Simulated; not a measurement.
Starting structure for a constructed model of the (111) surface of fcc Pd, a layer of Re in place of the third plane (bottom of the slab: a bare face, its two planes held).

```yaml
crystal:
  lattice:
    - [2.78861, 0.00000, 0.00000]
    - [-1.39431, 2.41501, 0.00000]
    - [0.00000, 0.00000, 28.00000]
  atoms:
    - { symbol: Pd, position: [0.33333, 0.66667, 0.29413] }
    - { symbol: Pd, position: [0.66667, 0.33333, 0.37545] }
    - { symbol: Pd, position: [0.00000, 0.00000, 0.45677] }
    - { symbol: Re, position: [0.33333, 0.66667, 0.54066] }
    - { symbol: Pd, position: [0.66667, 0.33333, 0.62455] }
    - { symbol: Pd, position: [0.00000, 0.00000, 0.70587] }
```

Method: PBE (plane waves to 420 eV, PAW).

Set-up: 6 atoms, 11.5 Å thick at the start; mesh 15x15x1; 0.1 eV smearing; dipole correction on; 2 atoms held, the rest relaxed; held to the start's symmetry, so lower structures may exist; no spin, no spin-orbit, no U. Held atoms (counted from 1): 1, 2.

Task: Which atoms move most when this structure relaxes, how far, and what energy is gained?

Result: the energy falls by 0.20 eV. In PBE it is, or lies within 0.01 eV a 1x1 cell of, the lowest of the 2 structures of its composition computed so far; larger cells were not tried. Moves over a fifth of the largest (Å, atoms counted from 1):

```json
[
 {"atom": "Pd5", "Δx": "0.00", "Δy": "0.00", "Δz": "-0.29"},
 {"atom": "Pd6", "Δx": "0.00", "Δy": "0.00", "Δz": "-0.25"},
 {"atom": "Re4", "Δx": "0.00", "Δy": "0.00", "Δz": "-0.11"}
]
```

Path of the relaxation:

| step | E − E_final (eV) | largest force component (eV/Å) |
|---|---|---|
| 1 | 0.198 | 1.267 |
| 2 | 0.041 | 0.508 |
| 3 | 0.001 | 0.102 |
| 4 | 0.000 | 0.086 |
| 5 | 0.000 | 0.007 |
| 6 | 0.000 | 0.007 |
